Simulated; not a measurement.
Start from GeSe in the GeS type structure (space group Pnma, No. 62; a = 10.9614 Å, b = 3.8757 Å, c = 4.4321 Å; layered, stacked along the Cartesian x axis).

Method: PBE-D3(BJ), scalar-relativistic without spin-orbit coupling.

Before the change:

The band gap is 0.73 eV and the volume per atom is 23.54 Å³.

The change: the layers are restacked (one layer a cell, next layer shifted by [0, 1/2], start Ama2; a/√3 is a third of the long diagonal of a hexagonal layer's cell, and shifts in brackets are in units of the in-plane vectors) and relaxed.

Starting cell:

```yaml
crystal:
  lattice:
    - [-3.87567, 0.00000, 0.00000]
    - [0.00000, -4.43211, 0.00000]
    - [0.00000, 2.21606, 5.48071]
  atoms:
    - { symbol: Ge, position: [0.75000, 0.88611, 0.00000] }
    - { symbol: Se, position: [0.25000, 0.52076, 0.04451] }
    - { symbol: Se, position: [0.75000, 0.22977, 0.46254] }
    - { symbol: Ge, position: [0.25000, 0.63964, 0.50706] }
```

### Question
What happens to the band gap?

### Answer
The band gap shrinks by 0.347 eV, from 0.73 eV to 0.39 eV.

### Question
Estimate the effect on the volume per atom.

### Answer
The volume per atom goes up by 0.228 Å³ to 23.76 Å³.

No phonon test of stability was made. The D3 term's C6 switches between coordination references near this geometry, which can add small steps to energies.
